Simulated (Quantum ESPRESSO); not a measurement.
Habitual settings against a tight run: RuAl (P1, 2 atoms in the cell)

Self-consistent single point.

```xyz
2
Lattice="2.9900 0.0000 0.0000 0.0000 2.9900 0.0000 0.0000 0.0000 2.9900" Properties=species:S:1:pos:R:3 pbc="T T T"
Al     1.4857     1.5049     1.4869
Ru     0.0093    -0.0099     0.0081
```

Level of theory: PBE, GBRV 1.5 ultrasoft (PBE) pseudopotentials (plane waves; Quantum ESPRESSO 7.5).

Base settings: ecutwfc = 40 Ry; ecutrho = 320 Ry; occupations = smearing; smearing = gauss; degauss = 0.0099958 Ry; potentials = {Al: al_pbe_v1.uspp.F.UPF, Ru: ru_pbe_v1.2.uspp.F.UPF}; K_POINTS = automatic 9 9 9 1 1 1; conv_thr = 1e-10 Ry; mixing_beta = 0.7.

Tight run (finer mesh or higher cutoff; not a proven limit): ecutwfc: 40 Ry → 56 Ry; ecutrho: 320 Ry → 448 Ry; conv_thr: 1e-10 Ry → 7.3e-11 Ry; K_POINTS: automatic 9 9 9 1 1 1 → automatic 13 13 13 1 1 1. It gave Fermi level (on the code's own zero) 16.22 eV; pressure 2.98 GPa; largest force (vector length) 0.250 eV/Å.

Quick runs, as changes from the base:
- A: the base itself
- B: ecutwfc: 40 Ry → 20 Ry; ecutrho: 320 Ry → 160 Ry; degauss: 0.0099958 Ry → 0.0147 Ry; conv_thr: 1e-10 Ry → 7.3e-06 Ry; pseudopotentials: {Al: al_pbe_v1.uspp.F.UPF, Ru: ru_pbe_v1.2.uspp.F.UPF} → {Al: al_lda_v1.uspp.F.UPF, Ru: ru_lda_v1.2.uspp.F.UPF}; K_POINTS: automatic 9 9 9 1 1 1 → automatic 4 4 4 1 1 1 [LDA (PZ)]
- C: ecutwfc: 40 Ry → 32 Ry; ecutrho: 320 Ry → 256 Ry; smearing: gauss → cold; degauss: 0.0099958 Ry → 0.0147 Ry; K_POINTS: automatic 9 9 9 1 1 1 → automatic 2 2 2 1 1 1
- D: ecutwfc: 40 Ry → 32 Ry; ecutrho: 320 Ry → 256 Ry; smearing: gauss → cold; K_POINTS: automatic 9 9 9 1 1 1 → automatic 6 6 6 1 1 1
- E: ecutwfc: 40 Ry → 24 Ry; ecutrho: 320 Ry → 192 Ry; smearing: gauss → mp; degauss: 0.0099958 Ry → 0.0147 Ry; K_POINTS: automatic 9 9 9 1 1 1 → automatic 6 6 6 1 1 1
- F: ecutwfc: 40 Ry → 20 Ry; ecutrho: 320 Ry → 160 Ry; degauss: 0.0099958 Ry → 0.036749 Ry; K_POINTS: automatic 9 9 9 1 1 1 → automatic 8 8 8 1 1 1

Energies are extrapolated to zero smearing width, which holds to low order in the width alone (under cold and Methfessel-Paxton smearing the free energy itself is taken).

Dashes: energy of B, another energy zero; pressure of B, not trusted under this conv_thr with d or f elements.

† marks runs with another functional, U, potentials or spin treatment: their distance from the tight run is not a convergence error alone.

The count of work is k-points × plane waves × bands × iterations; it is no time. 

The starting cell has typed, rounded lattice constants, without a prior relaxation at this level. Its atoms were displaced at random from the sites of space group no. 221. Spin polarisation is off. In the base run, with a pressure of about 3 GPa the cell is away from its equilibrium volume at this level.

```
run  energy less tight (meV/atom)  pressure less tight (GPa)  largest miss in a force vector (eV/Å)  count of work / tight
---  ----------------------------  -------------------------  -------------------------------------  ---------------------
A                             0.0                       0.04                                  0.000                   0.20
B†                              –                          –                                  0.008                 0.0034
C                          -109.4                      -5.49                                  0.025                 0.0023
D                            19.4                      -2.76                                  0.001                  0.045
E                           844.4                     -64.04                                  0.004                  0.027
F                          3694.8                    -208.24                                  0.007                  0.041
```

Among the runs at the tight run's level, the energy misses run from 0.0 to 3694.8 meV/atom.
